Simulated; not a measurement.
## Effect of Au interstitial (started 1.77 Å from the nearest host atom), symmetric start on Au

Consider a 27-atom supercell of Au in the fcc (Cu type) structure (space group Fm-3m, No. 225; a = 4.0833 Å) at its relaxed geometry.

Modification: a neutral Au interstitial (started 1.77 Å from the nearest host atom), symmetric start, atoms relaxed at fixed cell.

Level of theory: PBEsol/PAW, without spin-orbit coupling, earlier PAW set. Γ-centred 5×5×5 mesh, Fermi–Dirac width 0.05 eV.

- Pressure: 18.8 GPa (base -0.2 GPa)
- Final site of the added atom: tetrahedral, with 4 nearest Au at 2.33 Å

In so small a cell the defect repeats every few ångströms: this is a dense ordered array of self-interstitials, not a dilute defect. The defect started on the symmetric site and kept its symmetry, so it may sit on a saddle. The defect cell is not spin-polarised.
